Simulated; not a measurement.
Structure of liquid or glassy (it is in mid-quench) Zn₃₂O₂₀N₈ (periodic cell): The frame is taken from the quench, at a set temperature of 1595 K (mean kinetic temperature of the ramp that ends there 1763 K), run with the CHGNet potential and a short-range wall. O and N atoms were pushed apart under 1.9 Å during the dynamics, to hinder bonds among them. The volume is set by the preparation, not predicted. It is a model cell: composition and starting density were chosen by hand, and all elements were melted together. Levels lie close to the Fermi energy in this frame, and no moments were tried. The stretch lasted under a few ps.

```yaml
crystal:
  lattice:
    - [9.22279, 0.00000, 0.00000]
    - [0.00000, 9.22279, 0.00000]
    - [0.00000, 0.00000, 9.22279]
  atoms:
    - { symbol: Zn, position: [0.24409, 0.28821, 0.49414] }
    - { symbol: Zn, position: [0.27277, 0.35030, 0.83343] }
    - { symbol: Zn, position: [0.08956, 0.78583, 0.26481] }
    - { symbol: Zn, position: [0.14919, 0.73841, 0.74484] }
    - { symbol: Zn, position: [0.21675, 0.64116, 0.02481] }
    - { symbol: Zn, position: [0.09764, 0.07905, 0.43687] }
    - { symbol: Zn, position: [0.86720, 0.12279, 0.53760] }
    - { symbol: Zn, position: [0.87167, 0.27868, 0.87233] }
    - { symbol: Zn, position: [0.56793, 0.84929, 0.93703] }
    - { symbol: Zn, position: [0.40153, 0.06555, 0.48411] }
    - { symbol: Zn, position: [0.24067, 0.23535, 0.13511] }
    - { symbol: Zn, position: [0.48160, 0.58526, 0.17687] }
    - { symbol: Zn, position: [0.54138, 0.16034, 0.91873] }
    - { symbol: Zn, position: [0.41726, 0.42789, 0.61063] }
    - { symbol: Zn, position: [0.67888, 0.69011, 0.43222] }
    - { symbol: Zn, position: [0.30025, 0.69816, 0.42565] }
    - { symbol: Zn, position: [0.02649, 0.42747, 0.23988] }
    - { symbol: Zn, position: [0.79804, 0.64448, 0.12934] }
    - { symbol: Zn, position: [0.50568, 0.93638, 0.26476] }
    - { symbol: Zn, position: [0.36107, 0.91323, 0.66176] }
    - { symbol: Zn, position: [0.83266, 0.28869, 0.14518] }
    - { symbol: Zn, position: [0.80205, 0.98272, 0.21851] }
    - { symbol: Zn, position: [0.85743, 0.95491, 0.83475] }
    - { symbol: Zn, position: [0.16180, 0.05119, 0.77483] }
    - { symbol: Zn, position: [0.94138, 0.85814, 0.53062] }
    - { symbol: Zn, position: [0.65433, 0.46989, 0.86862] }
    - { symbol: Zn, position: [0.52034, 0.33956, 0.23810] }
    - { symbol: Zn, position: [0.81918, 0.63947, 0.74113] }
    - { symbol: Zn, position: [0.30254, 0.89950, 0.01763] }
    - { symbol: Zn, position: [0.65141, 0.94771, 0.62107] }
    - { symbol: Zn, position: [0.00824, 0.47245, 0.58500] }
    - { symbol: Zn, position: [0.67080, 0.36275, 0.49480] }
    - { symbol: O, position: [0.34499, 0.17936, 0.31307] }
    - { symbol: O, position: [0.67184, 0.46404, 0.10949] }
    - { symbol: O, position: [0.76096, 0.55774, 0.53966] }
    - { symbol: O, position: [0.61994, 0.73892, 0.23997] }
    - { symbol: O, position: [0.96131, 0.78308, 0.71547] }
    - { symbol: O, position: [0.30907, 0.17198, 0.94149] }
    - { symbol: O, position: [0.65803, 0.68374, 0.88463] }
    - { symbol: O, position: [0.33562, 0.41424, 0.09353] }
    - { symbol: O, position: [0.16286, 0.52900, 0.85701] }
    - { symbol: O, position: [0.14288, 0.66510, 0.55955] }
    - { symbol: O, position: [0.43322, 0.52131, 0.39116] }
    - { symbol: O, position: [0.03400, 0.25693, 0.10580] }
    - { symbol: O, position: [0.63770, 0.01272, 0.79756] }
    - { symbol: O, position: [0.73572, 0.18662, 0.97553] }
    - { symbol: O, position: [0.88157, 0.42653, 0.74887] }
    - { symbol: O, position: [0.50582, 0.35952, 0.78918] }
    - { symbol: O, position: [0.97409, 0.12587, 0.73430] }
    - { symbol: O, position: [0.82077, 0.84764, 0.01396] }
    - { symbol: O, position: [0.48511, 0.99295, 0.08425] }
    - { symbol: O, position: [0.01706, 0.59915, 0.15318] }
    - { symbol: N, position: [0.04607, 0.32659, 0.42546] }
    - { symbol: N, position: [0.60270, 0.18041, 0.37917] }
    - { symbol: N, position: [0.95162, 0.96722, 0.33732] }
    - { symbol: N, position: [0.75901, 0.18628, 0.29999] }
    - { symbol: N, position: [0.48245, 0.86287, 0.49532] }
    - { symbol: N, position: [0.30082, 0.75430, 0.18244] }
    - { symbol: N, position: [0.24788, 0.10441, 0.59701] }
    - { symbol: N, position: [0.27458, 0.86882, 0.82009] }
```

The numbers are results of PBE, scalar-relativistic without spin-orbit coupling (plane waves to 420 eV, PAW), not measurements. Sampling: the zone centre alone; Fermi-Dirac width 0.1 eV; no spin polarisation. One k-point is coarse where levels lie close to the Fermi energy, as here: forces can move by some tenths of an eV/Å on a denser mesh.

Task: What static pressure (without the ions' kinetic part) does the frame have on this sampling and cutoff?

Result: 47.2 kbar

Task: List the forces that the calculation returns.

Result: 
```
atom     Fx     Fy     Fz
----  -----  -----  -----
Zn1   -0.87   1.44  -1.13
Zn2   -0.05   0.79   1.79
Zn3   -0.26   0.10  -0.80
Zn4    1.27  -2.68   1.37
Zn5   -0.45  -2.49   0.11
Zn6    0.91   0.69  -1.00
Zn7   -0.63   1.33  -0.24
Zn8    1.75  -0.92  -0.40
Zn9    0.79   1.14   0.84
Zn10   2.90   0.87  -3.43
Zn11  -0.13  -0.48  -0.13
Zn12  -1.29   0.60  -0.38
Zn13  -1.69   0.33   0.31
Zn14   0.82   0.90  -0.42
Zn15  -2.09   1.65  -1.49
Zn16   1.07  -0.43  -0.47
Zn17   1.30  -1.25   1.73
Zn18   0.21   0.96  -1.08
Zn19  -0.09  -1.58   2.39
Zn20   2.28  -1.42  -1.42
Zn21  -0.97   0.06  -1.10
Zn22  -1.69   0.08  -3.45
Zn23   0.07   0.24   1.25
Zn24   0.02   0.75   2.05
Zn25  -0.05  -0.38  -1.45
Zn26  -0.64   0.54   1.47
Zn27  -1.33  -1.03  -0.06
Zn28  -0.72  -0.41   0.52
Zn29   0.15   0.80   1.06
Zn30  -0.23  -1.13  -3.26
Zn31   0.60  -0.43  -0.71
Zn32   0.33   0.13  -0.04
O33   -0.94   0.30  -0.20
O34    0.18  -0.20   0.08
O35    0.54  -1.67   0.59
O36    1.25   0.28   0.35
O37   -3.18   1.63   0.52
O38   -0.22  -0.65  -1.55
O39    0.37  -2.58  -1.59
O40    1.98   1.82   0.81
O41    0.46   0.52  -0.48
O42    0.05  -0.96  -2.76
O43    0.30  -0.52   1.49
O44   -0.75   0.00  -0.54
O45   -0.44  -0.31   1.37
O46    0.28   0.13   1.49
O47   -0.54   1.72  -0.46
O48   -0.31  -0.30  -1.02
O49   -1.56  -0.67   0.34
O50    0.31   1.33   1.92
O51    0.66   0.35  -2.81
O52   -1.05   2.53  -0.19
N53   -0.16   0.15   0.96
N54    2.88   2.11  -0.37
N55    3.72  -2.66   3.25
N56   -2.40  -2.07   2.75
N57    0.60  -0.17  -0.54
N58   -0.84   0.46   0.76
N59   -1.58   0.32   0.02
N60   -0.86   0.32   3.41
```
(forces in eV/Å)
